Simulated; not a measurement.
Consider a (001) superlattice of 1 unit cells of SrVO3 and 4 of NaNbO3 (both in the cubic perovskite type), in-plane lattice that of SrVO3; the cell holds Sr1O15V1Na4Nb4 (NaNbO3 held in this type, which need not be the stable form; untilted, as the cell's symmetry holds it, where a distortion can lie lower; ending in the polar group P4mm, with Nb shifted along the normal against the oxygens around it, so no longer cubic).

Method: PBE (plane waves to 420 eV, PAW). No spin–orbit coupling; the runs are not spin-polarised. Its k-point mesh 10×10×2, Fermi–Dirac width 0.05 eV.

Q: Predict its period.

A: 
| Property | Result |
|---|---|
| period | 21.07 Å |
| in-plane lattice vector | 3.858 Å |
| strain of bulk NaNbO3 held on this lattice, in plane | -2.97 % |
